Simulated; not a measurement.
Starting structure for O on the 1x1 (111) surface of fcc Ni, ferromagnetic, one in a 2x1 cell, started at the site 'top Ni'.

```xyz
9
Lattice="4.9771 0.0000 0.0000 -1.2443 2.1552 0.0000 0.0000 0.0000 25.5000" Properties=species:S:1:pos:R:3 pbc="T T T"
Ni     0.0000     1.4368     9.7295
Ni     2.4886     1.4368     9.7295
Ni     1.2443     0.7184    11.7361
Ni     3.7329     0.7184    11.7361
Ni     0.0000     0.0000    13.7639
Ni     2.4886     0.0000    13.7639
Ni     0.0000     1.4368    15.7705
Ni     2.4886     1.4368    15.7705
O      0.0000     1.4368    17.7105
```

All values below come from PBE (plane waves to 420 eV, PAW).

Slab: 9 atoms, 6.0 Å thick at the start under the adsorbate (thin: gaps and levels are the slab's own); k 7x14x1, smearing 0.1 eV, dipole-corrected; 4 atoms held, the rest relaxed; held to the start's symmetry, so lower structures may exist; spin-polarised, no spin-orbit, no U, no dispersion correction. Held atoms (counted from 1): 1, 2, 3, 4.

Which atoms move most when this structure relaxes, how far, and what energy is gained?

the energy falls by 2.28 eV. At the end it is bonded to 3 Ni. In PBE it is, or lies within 0.03 eV of, the lowest of the starts that converged. Moves over a fifth of the largest (Å, atoms counted from 1):

```tsv
atom	Δx	Δy	Δz
O9	-1.21	-0.70	-0.80
```

Path of the relaxation:

```csv
step,E − E_final (eV),largest force component (eV/Å)
1,2.278,2.908
3,1.927,3.874
4,1.706,0.370
6,1.440,1.327
7,1.144,1.599
9,0.120,0.693
10,0.035,0.376
12,0.000,0.022
```
